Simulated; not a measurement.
Take NaI in the rock salt structure (space group Fm-3m, No. 225; a = 6.528 Å) as the base. Axes: x, y, z lie along the cube axes.

Computed with DFT with PBE, PAW potentials and a 420 eV plane-wave cutoff, no spin-orbit coupling.

Strains are applied to the cell and any free atomic positions relax; under biaxial strain the out-of-plane vector relaxes too.

One change was made to it. Results:

```json
[
 {"quantity": "valence-band top at Γ (three highest levels, from the VBM)", "base": "0.00, 0.00, 0.00 eV", "after": "0.00, 0.00, -0.01 eV"},
 {"quantity": "band gap", "base": "3.58 eV", "after": "3.56 eV"},
 {"quantity": "energy relative to the base (free energy F)", "base": "0 meV/atom", "after": "+0.2 meV/atom"}
]
```

Problem. Which of these changes matches the shifts?
A. biaxial strain +2.00 %, plane normal [001], relaxed out of plane
B. biaxial strain +0.50 %, plane normal [001], relaxed out of plane
C. biaxial strain −2.00 %, plane normal [001], relaxed out of plane

Solution. B, biaxial strain +0.50 %, plane normal [001], relaxed out of plane. For comparison, the band gap in the other runs: biaxial strain +2.00 %, plane normal [001], relaxed out of plane gives 3.49 eV; biaxial strain −2.00 %, plane normal [001], relaxed out of plane gives 3.63 eV.

Spin-orbit coupling, missing from the scalar runs, can matter with I. Semilocal Kohn–Sham gaps tend to fall short of experiment. Whether these cells are dynamically stable was not tested.
